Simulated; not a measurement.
## Al: point defects

Base system: an 8-atom supercell of Al in the fcc (Cu type) structure (space group Fm-3m, No. 225) at its relaxed geometry.

```xyz
8
Lattice="0.0000 3.9907 3.9907 3.9907 0.0000 3.9907 3.9907 3.9907 0.0000" Properties=species:S:1:pos:R:3 pbc="T T T"
Al     0.0000     0.0000     0.0000
Al     1.9954     1.9954     0.0000
Al     1.9954     0.0000     1.9954
Al     3.9907     1.9954     1.9954
Al     0.0000     1.9954     1.9954
Al     1.9954     3.9907     1.9954
Al     1.9954     1.9954     3.9907
Al     3.9907     3.9907     3.9907
```

One neutral defect a cell, atoms relaxed at fixed cell.

Computed with r2SCAN, no spin-orbit coupling, earlier PAW set.

| change | largest displacement of a host atom from its site in the perfect cell | pressure |
|---|---|---|
| perfect supercell | – | -0.3 GPa |
| Al vacancy | 0.00 Å | -1.9 GPa |
| Li interstitial (started 2.00 Å from the nearest host atom) | 0.15 Å | 14.5 GPa |
| In on a Al site | 0.00 Å | 7.2 GPa |
| Zn on a Al site | 0.00 Å | (withheld) |
| Y on a Al site, symmetric start | 0.00 Å | 12.0 GPa |

Q: What belongs in the blanks?

A: 
- Zn on a Al site, pressure: -0.9 GPa

The cell is small, so the values are those of an ordered compound at a high defect concentration; dilute-limit values will differ. Around a vacancy or substituted atom, every host atom lies midway between two images of the defect, so the displacements of 0.00 Å follow from the cell's symmetry and don't show that the neighbours would stay put in a larger cell. The perfect supercell's -0.3 GPa is an effect of the k-mesh (7×7×7 here, 20×20×20 for the relaxed one-atom cell, whose pressure is zero), so pressures are uncertain by about that much. Defects with a symmetric start kept the site's symmetry and may sit on a saddle; the others started slightly shaken. All final runs are without spin polarisation.
